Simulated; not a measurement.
**FeSb2, pressure series**

Take FeSb₂ (space group Pnnm, No. 58; a = 5.7730 Å, b = 6.4294 Å, c = 3.1190 Å; non-magnetic) as the base.

Cell and atoms are relaxed at each pressure.

Calculations: PBEsol (PAW; 420 eV plane waves; no SOC).

```csv
P (GPa),V (Å³/atom)
-2.00,19.640
-1.00,19.463
0.30,19.246
0.70,19.182
1.50,19.057
3.00,18.836
5.00,18.562
7.50,18.248
10.00,17.962
```

Q: Fit a third-order Birch–Murnaghan equation of state.

A: Least squares on P(V) = (3B₀/2)[(V₀/V)^(7/3) − (V₀/V)^(5/3)]·[1 + (3/4)(B₀′ − 4)((V₀/V)^(2/3) − 1)] gives V₀ = 19.29 Å³/atom, B₀ = 118 GPa and B₀′ = 4.8.

Load acts through the strain it causes; cell and atoms are relaxed under it. Stability against distortions was not tested. Competing high-pressure phases were not computed. Starting moments died away, wholly or in part, for the base; another magnetic solution may exist. The base started in Pnn2 and relaxed to Pnnm at this level. The final runs are not spin-polarised.
